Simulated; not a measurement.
A self-consistent single point of PdF3 (R3, 8 atoms in the cell) with the unnamed code.

Computed with PBEsol, default PAW files made with PBE (plane waves; the unnamed code).

```
CELL_PARAMETERS angstrom
      2.51880     1.45423     4.72954
     -2.51880     1.45423     4.72954
      0.00000    -2.90846     4.72954
ATOMIC_POSITIONS crystal
  Pd 0.50352 0.50352 0.50352
  Pd 0.00000 0.00000 0.00000
  F  0.09757 0.75000 0.40243
  F  0.90243 0.25000 0.59757
  F  0.40243 0.09757 0.75000
  F  0.59757 0.90243 0.25000
  F  0.75000 0.40243 0.09757
  F  0.25000 0.59757 0.90243
```
Moments meant for the start (each program seeds them in its own way; μB, in the order of the atoms Pd Pd F F F F F F): 1.0 1.0 0.0 0.0 0.0 0.0 0.0 0.0.

Reference input (self-consistent single point, DFT, PBEsol, plane waves, default PAW files made with PBE): basis.ecutwfc = 420 eV; kpoints.mp_grid.grid = 5 5 5; hamiltonian.xc = pbesol; hamiltonian.pseudopotentials = {kind: paw} (the program's default PAW files); magnetization.spin_polarized = true; scf.occupations.method = gaussian; scf.occupations.width = 0.1 eV. This run's input differs from it in these lines:

Unnamed-code input:
```diff
@@ -17,3 +17,3 @@
 kpoints:
-  mp_grid: { grid: [5, 5, 5] }
+  mp_grid: { grid: [8, 8, 8] }
 hamiltonian:
@@ -24,3 +24,3 @@
 scf:
-  occupations: { method: gaussian, width: 0.1 eV }
+  occupations: { method: cold, width: 0.01 eV }
 output:
```

Log, with long lists cut:

```
SCF iter   1: F=—  HF=-18610.562351 eV  |F-HF|=—  |Δ(HF+E_count)|=         —  Δρ=8.59e-2 (↑5.52e-2 ↓8.59e-2)  dr2=8.86e0  dr2_m=6.88e-1  M=0.960 μB ∫|m|=0.962 μB  β_m=0.30  ethr=3.10e-3  ⟨swp⟩=6.1  Hψ=33666  notcnv=0
all-band conjugate gradients solve this SCF's bands
preconditioner: auto → none
   [... lines left out ...]
SCF iter  18: F=-18609.081015 eV  HF=-18609.081015 eV  |F-HF|=6.60e-9  |Δ(HF+E_count)|=   7.16e-9  S|Δr|=    0.00e0  Δρ=2.32e-6 (↑2.32e-6 ↓1.77e-6)  dr2=7.94e-9  dr2_m=2.74e-9  M=1.434 μB ∫|m|=1.461 μB  β_m=0.47  ethr=2.31e-11  ⟨swp⟩=2.0  Hψ=24401  notcnv=0
SCF iter  19: F=-18609.081015 eV  HF=-18609.081015 eV  |F-HF|=7.09e-10  |Δ(HF+E_count)|=    0.00e0  S|Δr|=    0.00e0  Δρ=1.29e-6 (↑1.29e-6 ↓1.18e-6)  dr2=1.18e-9  dr2_m=1.23e-9  M=1.434 μB ∫|m|=1.461 μB  ethr=1.02e-11  ⟨swp⟩=2.0  Hψ=16378  notcnv=0
SCF 1 converged in 19 iterations: F = -18609.081015 eV  dr2 = 1.18e-9
Stability not checked (fill_not_monotonic)
Magnetization: 1.4344 μB (39.7172 up, 38.2828 down)
Absolute magnetization: 1.4607 μB (∫|ρ↑−ρ↓|, with the PAW one-centre terms)
Spin contamination: 0.0055 ħ² per cell (⟨S²⟩ above its minimum at these occupations)
   [... lines left out ...]
Free energy (F): -18609.081015 eV
Fermi energy:    5.700511 eV
   [... lines left out ...]
  atom   8  F     -0.19624049     0.02372176     0.17452607
--- Stress (GPa, compression-positive) ---
       -2.414659       0.000001      -0.000000
       -0.000001      -2.414659      -0.000000
        0.000000      -0.000000      -2.500496
  P = ⅓ Tr σ = -2.4433 GPa (-24.433 kbar)
  The stress holds the Pulay correction. Without it, at fixed plane waves, as pw.x and ABINIT print it: P = -3.2296 GPa
```

The run converged in 19 iterations. Against the reference run the free energy goes up by 1.6 meV/atom, the pressure goes from -2.32 to -2.44 GPa, the largest force moves little (1.229 to 1.227 eV/Å) and the size of the net moment falls from 0.21 to 0.18 μB/atom.

The starting cell comes from a database of computed structures (which also holds hypothetical and non-ambient phases and stackings), without a prior relaxation at this level. Its lattice was rescaled by up to half a per cent. One atom was moved a little off its site on purpose. But for that shift the two Pd sites are alike, whereas real PdF3 is the mixed-valence Pd(II)Pd(IV)F6 with two different Pd sites. The metallic state with small, nearly equal Pd moments found here belongs to the cell with like sites. The magnetic order is the one reached from the typed start; others were not searched systematically. Forces in this geometry exceed 1 eV/Å. The unnamed code's pressure includes its estimate of the finite-basis (Pulay) stress. Without the estimate this run gives -3.23 GPa.

Cost on one core of a shared machine: roughly 3 min.
